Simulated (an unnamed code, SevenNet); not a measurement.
How the equilibrium lattice constant a of BaAl4 (I4/mmm, No. 139) moves with the method

No measured value is used here.

```csv
level (code),value (Å)
SevenNet-0 (SevenNet),4.603
LDA (unnamed code),4.476
PBE (unnamed code),4.570
PBE+SOC (unnamed code),4.569
PBEsol (unnamed code),___
PBE-D3(BJ) (unnamed code),4.503
HSE06 (unnamed code),___
```

### Question
Some entries are withheld; supply them.

### Answer

- PBEsol (unnamed code), value (Å): 4.514
- HSE06 (unnamed code), value (Å): 4.551

Cutoffs and k meshes differ between the levels. The unnamed code's density-functional and Hartree–Fock values are scalar-relativistic unless marked +SOC, with PAW data made under PBE.

Machine-learned potentials (SevenNet-0) are trained on DFT data, which may include these solids.
